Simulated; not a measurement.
Start of a relaxation of goldene on goldene:

```xyz
38
Lattice="11.8956 0.0000 0.0000 -5.9478 10.3019 0.0000 0.0000 0.0000 21.5000" Properties=species:S:1:pos:R:3 pbc="T T T"
Au    -3.1304     6.5065     9.0000
Au    -3.4435     9.2175     9.0000
Au     0.0000     0.0000     9.0000
Au    -0.3130     2.7110     9.0000
Au    -0.6261     5.4220     9.0000
Au    -0.9391     8.1331     9.0000
Au     2.1913     1.6266     9.0000
Au     1.8782     4.3376     9.0000
Au     1.5652     7.0487     9.0000
Au     1.2522     9.7597     9.0000
Au     4.6956     0.5422     9.0000
Au     4.3826     3.2532     9.0000
Au     4.0695     5.9642     9.0000
Au     3.7565     8.6753     9.0000
Au     6.8869     2.1688     9.0000
Au     6.5739     4.8798     9.0000
Au     6.2608     7.5908     9.0000
Au     9.3912     1.0844     9.0000
Au     9.0782     3.7954     9.0000
Au    -3.7565     8.6753    12.5000
Au    -1.8782     4.3376    12.5000
Au    -1.5652     7.0487    12.5000
Au    -1.2522     9.7597    12.5000
Au     0.0000     0.0000    12.5000
Au     0.3130     2.7110    12.5000
Au     0.6261     5.4220    12.5000
Au     0.9391     8.1331    12.5000
Au     2.5043     1.0844    12.5000
Au     2.8174     3.7954    12.5000
Au     3.1304     6.5065    12.5000
Au     3.4435     9.2175    12.5000
Au     5.0087     2.1688    12.5000
Au     5.3217     4.8798    12.5000
Au     5.6348     7.5908    12.5000
Au     7.2000     0.5422    12.5000
Au     7.5130     3.2532    12.5000
Au     7.8260     5.9642    12.5000
Au     9.7043     1.6266    12.5000
```

Computed with PBE+D3(BJ) (plane waves to 420 eV, PAW). Scalar-relativistic, without spin–orbit coupling. Its k-point mesh 3×3×1, Fermi–Dirac width 0.05 eV. A dipole correction is on.

Held fixed: the whole cell; free forces relaxed under 0.02 eV/Å.

### Question
What does it relax into, and how much energy is released?

### Answer
The energy falls by 1.861 eV, and the end has space group P622, which the start had and the run cannot lower; the largest move of an atom within the cell is 0.344 Å (Au32).

```xyz
38
Lattice="11.8956 0.0000 0.0000 -5.9478 10.3019 0.0000 0.0000 0.0000 21.5000" Properties=species:S:1:pos:R:3 pbc="T T T"
Au    -3.1282     6.5130     9.3141
Au    -3.4445     9.2260     9.2576
Au     0.0000     0.0000     9.2158
Au    -0.3199     2.7058     9.2576
Au    -0.6319     5.4196     9.3436
Au    -0.9383     8.1394     9.3436
Au     2.1834     1.6300     9.2576
Au     1.8715     4.3363     9.3141
Au     1.5703     7.0448     9.3436
Au     1.2567     9.7545     9.3141
Au     4.6911     0.5474     9.3141
Au     4.3775     3.2571     9.3436
Au     4.0763     5.9655     9.3141
Au     3.7644     8.6719     9.2576
Au     6.8861     2.1625     9.3436
Au     6.5797     4.8823     9.3436
Au     6.2677     7.5960     9.2576
Au     9.3923     1.0759     9.2576
Au     9.0759     3.7889     9.3141
Au    -3.7644     8.6719    12.2424
Au    -1.8715     4.3363    12.1859
Au    -1.5703     7.0448    12.1564
Au    -1.2567     9.7545    12.1859
Au     0.0000     0.0000    12.2842
Au     0.3199     2.7058    12.2424
Au     0.6319     5.4196    12.1564
Au     0.9383     8.1394    12.1564
Au     2.5033     1.0759    12.2424
Au     2.8196     3.7889    12.1859
Au     3.1282     6.5130    12.1859
Au     3.4445     9.2260    12.2424
Au     5.0095     2.1625    12.1564
Au     5.3159     4.8823    12.1564
Au     5.6279     7.5960    12.2424
Au     7.2045     0.5474    12.1859
Au     7.5181     3.2571    12.1564
Au     7.8193     5.9655    12.1859
Au     9.7122     1.6300    12.2424
```
